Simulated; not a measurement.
Alloy series in KNbO3

The parent structure is KNbO3 in the cubic perovskite structure (space group Pm-3m, No. 221; a = 4.027 Å).

The other end (x = 1) is KNbSe3 in the cubic perovskite structure (space group Pm-3m, No. 221; a hypothetical phase, not in the database extracts checked): 26.90 Å³/atom, gap zero; this end may not be an ambient phase.

Se replaces a fraction x of O; each row is one arrangement (x, atoms in the cell, starting space group or random), fully relaxed.

Computed with PBE (PAW, no spin-orbit coupling), earlier PAW set.

Notes on the quantities. mixing energy: to 0.01 eV only: unlike meshes or grids; against an end that may be hypothetical; deviation of the volume from the linear: Vegard-type) interpolation.

```csv
case,band gap,mixing energy,shortest interatomic distance,density,deviation of the volume from the linear
base,1.53 eV,–,3.805 bohr,4.58 g/cm³,–
"x(Se) = 0.167, 10 atoms, Pmmm",0.34 eV,+0.24 eV/atom,3.711 bohr,4.53 g/cm³,+0.9 %
"x(Se) = 0.167, 10 atoms, P4/mmm",0.48 eV,+0.30 eV/atom,3.772 bohr,4.52 g/cm³,+1.1 %
"x(Se) = 0.333, 10 atoms, Amm2",1.12 eV,+0.09 eV/atom,3.401 bohr,3.36 g/cm³,+35.7 %
"x(Se) = 0.333, 10 atoms, Pmm2",0.65 eV,+0.10 eV/atom,3.476 bohr,4.10 g/cm³,+11.4 %
"x(Se) = 0.5, 10 atoms, Cmmm",zero,+0.08 eV/atom,3.761 bohr,4.70 g/cm³,-3.0 %
"x(Se) = 0.5, 10 atoms, Pmm2",zero,+0.24 eV/atom,3.589 bohr,4.55 g/cm³,+0.2 %
"x(Se) = 0.667, 10 atoms, Imma",zero,+0.10 eV/atom,3.756 bohr,4.69 g/cm³,-2.9 %
```

These are small ordered cells, not random alloys; other orderings at the same x differ. Stability against distortions was not tested. No Hubbard U is applied, and correlation can decide whether such a compound is a metal. All final runs are without spin polarisation. Many cubic perovskites are stable only at high temperature; tilts and polar distortions were not tested. KNbSe3 has a high density of states at the Fermi level and may be magnetic at this level. Under x(Se) = 0.167, 10 atoms, Pmmm, x(Se) = 0.167, 10 atoms, P4/mmm and x(Se) = 0.333, 10 atoms, Amm2 and more the cell changed shape so far that it is another structure. This is not the structure that KNbO3 has at room temperature and ambient pressure. A zero or small gap of K2Nb2Se3O3 can be the functional's error rather than a property of the material.
